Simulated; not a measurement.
**Pb, pressure series**

Consider Pb in the fcc (Cu type) structure (space group Fm-3m, No. 225; a = 4.9909 Å).

Cell and atoms are relaxed at each pressure.

Method: DFT with r2SCAN, PAW potentials and a 500 eV plane-wave cutoff, no spin-orbit coupling.

Notes on the quantities. enthalpy: H = E + PV relative to the base's energy.

```csv
variant,shortest interatomic distance,density,enthalpy
base,3.529 Å,11.07 g/cm³,–
pressure −2 GPa,3.588 Å,10.54 g/cm³,-0.40 eV/atom
pressure −1 GPa,3.556 Å,10.82 g/cm³,-0.20 eV/atom
pressure 1.8 GPa,3.487 Å,11.48 g/cm³,+0.34 eV/atom
pressure 4.2 GPa,3.440 Å,11.95 g/cm³,+0.78 eV/atom
pressure 9 GPa,3.367 Å,12.75 g/cm³,+1.62 eV/atom
pressure 18 GPa,3.270 Å,13.92 g/cm³,+3.06 eV/atom
pressure 30 GPa,3.179 Å,15.15 g/cm³,+4.84 eV/atom
pressure 45 GPa,3.099 Å,16.36 g/cm³,+6.88 eV/atom
pressure 60 GPa,3.038 Å,17.35 g/cm³,+8.79 eV/atom
```

Load acts through the strain it causes; cell and atoms are relaxed under it. No phonon test of stability was made. Measured, Pb leaves this structure (for hcp) near 14 GPa (room temperature; as listed in arXiv:1906.07825).
